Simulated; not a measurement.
The band gap in a series of structures.

Cell A: Al2O3 (corundum, R-3c), 10 atoms in the cell, k-point mesh 8×8×8 on the run's own vectors.
Al$_{2}$O$_{3}$ is modelled in the trigonal space group R-3c, hexagonal axes (No. 167), the corundum structure, Pearson symbol hR10. Lattice parameters: a = b = 4.809 Å, c = 13.125 Å, α = β = 90.00°, γ = 120.00°. Al on 12c is coordinated by 3 O at 1.874 Å and 3 O at 1.991 Å (octahedral). O on 18e is surrounded by 2 Al at 1.874 Å and 2 Al at 1.991 Å. (Neighbours: up to the widest gap in distance over summed covalent radii, below 1.35, at either atom; cation-cation and far metal-metal contacts left out.)
(The calculation used a cell of 10 atoms; values per cell refer to that cell.)

Cell B: ZrO2 (P4₂/nmc), 6 atoms in the cell, k-point mesh 10×10×8 on the run's own vectors.
```cif
data_O4Zr2
_chemical_formula_sum 'Zr2 O4'
_space_group_name_H-M_alt 'P 1'
_space_group_IT_number 1
_cell_length_a 3.62100
_cell_length_b 3.62100
_cell_length_c 5.28246
_cell_angle_alpha 90.000
_cell_angle_beta 90.000
_cell_angle_gamma 90.000
loop_
_space_group_symop_operation_xyz
  'x, y, z'
loop_
_atom_site_label
_atom_site_type_symbol
_atom_site_fract_x
_atom_site_fract_y
_atom_site_fract_z
_atom_site_occupancy
Zr1 Zr 0.00000 0.00000 0.00000 1
Zr2 Zr 0.50000 0.50000 0.50000 1
O1 O 0.00000 0.50000 0.30719 1
O2 O 0.00000 0.50000 0.80719 1
O3 O 0.50000 0.00000 0.19281 1
O4 O 0.50000 0.00000 0.69281 1
```

Cell C: TiO2 (rutile, P4₂/mnm), 6 atoms in the cell; spin state with PBE: run without spin, k-point mesh 12×8×8 on the run's own vectors.
```cif
data_O4Ti2
_chemical_formula_sum 'Ti2 O4'
_space_group_name_H-M_alt 'P 1'
_space_group_IT_number 1
_cell_length_a 2.96385
_cell_length_b 4.64333
_cell_length_c 4.64333
_cell_angle_alpha 90.000
_cell_angle_beta 90.000
_cell_angle_gamma 90.000
loop_
_space_group_symop_operation_xyz
  'x, y, z'
loop_
_atom_site_label
_atom_site_type_symbol
_atom_site_fract_x
_atom_site_fract_y
_atom_site_fract_z
_atom_site_occupancy
Ti1 Ti 0.00000 0.50000 0.50000 1
Ti2 Ti 0.50000 0.00000 0.00000 1
O1 O 0.50000 0.69487 0.69487 1
O2 O 0.50000 0.30513 0.30513 1
O3 O 0.00000 0.80513 0.19487 1
O4 O 0.00000 0.19487 0.80513 1
```

Cell D: SrTiO3 (cubic perovskite, Pm-3m), 5 atoms in the cell; spin state with PBE: run without spin, k-point mesh 10×10×10 on the run's own vectors.
```xyz
5
Lattice="3.9364 0.0000 0.0000 0.0000 3.9364 0.0000 0.0000 0.0000 3.9364" Properties=species:S:1:pos:R:3 pbc="T T T"
Sr     0.0000     0.0000     0.0000
Ti     1.9682     1.9682     1.9682
O      1.9682     0.0000     1.9682
O      0.0000     1.9682     1.9682
O      1.9682     1.9682     0.0000
```

Computed with an electronic-structure code (plane waves, PAW), the program's default PAW set, cutoff 420 eV, 500 eV for r2SCAN. The structures are at rest with PBE; other levels are single points on them. Neutral cells; Fermi-Dirac smearing of at most 0.05 eV in the solids, energies taken to zero width. The lattices are those relaxed with PBE, so at other levels the solids can be strained, which adds to the spread. The structures are the rest points that the relaxations reached, not proven lowest. The runs are scalar-relativistic, without spin-orbit coupling. A dispersion term ran beside these levels; it doesn't touch the electrons. Gaps are highest filled to lowest empty Kohn-Sham level on the run's k-point mesh, states of defects and surfaces included; edges off the mesh make the true gap smaller, and under 0.08 eV counts as none.

**Question.** Give the band gap (eV) at the level PBE, cell by cell.

**Answer.** 
| cell | PBE |
|---|---|
| A | 5.85 (direct) |
| B | 4.04 (indirect) |
| C | 1.86 (direct) |
| D | 1.84 (indirect) |

With PBE the value is lowest for D and highest for A.

**Question.** Does the picture change with the functional?

**Answer.** 
```csv
cell,r2SCAN
A,6.74 (direct)
B,4.58 (indirect)
C,2.19 (direct)
D,2.21 (indirect)
```

With r2SCAN the value is lowest for C and highest for A.

The program is a code for electronic structure.
